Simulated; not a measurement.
Consider the following.

End structure of Cu on the 1x1 (111) surface of fcc Cu, one in a 1x1 cell, started at the site 'bridge Cu-Cu (span 2.6 Å)':

```yaml
crystal:
  lattice:
    - [2.56680, 0.00000, 0.00000]
    - [-1.28340, 2.22291, 0.00000]
    - [0.00000, 0.00000, 25.50000]
  atoms:
    - { symbol: Cu, position: [0.33333, 0.66667, 0.37817] }
    - { symbol: Cu, position: [0.66667, 0.33333, 0.45940] }
    - { symbol: Cu, position: [0.99948, 0.99974, 0.54095] }
    - { symbol: Cu, position: [0.33237, 0.66618, 0.62248] }
    - { symbol: Cu, position: [0.66685, 0.33343, 0.70388] }
```

Set-up: 5 atoms, 6.2 Å thick at the start under the adsorbate (thin: gaps and levels are the slab's own); mesh 12x12x1; 0.1 eV smearing; dipole correction on; 2 atoms held, the rest relaxed; start symmetry kept, larger cells not searched; no spin, no spin-orbit, no U, no dispersion correction. At the end it is bonded to 3 Cu. In PBE it is, or lies within 0.03 eV of, the lowest of the starts that converged.

A negative adsorption energy means that the adsorbate is more stable on the surface than in its reference.

What is the computed change of the step from the bottom to the top vacuum level, against the clean slab (unnamed code with PBE)?

0.008 eV

What is the computed change of the work function (PBE)?

0.001 eV

What is the computed work function of the top face (PBE)?

4.77 eV

What is the computed adsorption energy against an atom of fcc Cu (PBE)?

0.031 eV
